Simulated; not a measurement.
## Cu on the 1x1 (100) surface of rock-salt TiC (cut with top plane C + Ti), one in a 1x1 cell, started at the site 'hollow C-C-Ti-Ti'

Host crystal: rock-salt TiC, a metal or without a clear band gap (PBE).

All values below come from PBE (plane waves to 420 eV, PAW).

Slab: 9 atoms, 6.6 Å thick at the start under the adsorbate (thin: gaps and levels are the slab's own); k 10x10x1, smearing 0.1 eV, dipole-corrected; 4 atoms held, the rest relaxed; symmetry of the start imposed; no spin, no spin-orbit, no U, no dispersion correction. At the end it is bonded to 2 C + 2 Ti. In PBE this state lies 0.53 eV over the lowest of the starts that converged ('top C').

```json
{
  "adsorption energy against an atom of fcc Cu": "1.24 eV",
  "work_function_of_the_top_face": "4.52 eV",
  "change_of_the_work_function": "0.069 eV",
  "change_of_the_step_from_the_bottom_to_the_top_vacuum_level_against_the_clean_slab": "0.037 eV",
  "energy_released_by_relaxation": "0.30 eV",
  "height of the binding atom over the mean of the host atoms within 0.3 Å of the top one": "1.882 Å",
  "nearest_host_atoms_of_the_binding_atom": "C at 2.32 Å, Ti at 2.54 Å, C at 4.36 Å",
  "largest_move_of_a_host_atom": "0.14 Å",
  "cost": "roughly 3 core-minutes"
}
```

A negative adsorption energy means that the adsorbate is more stable on the surface than in its reference.
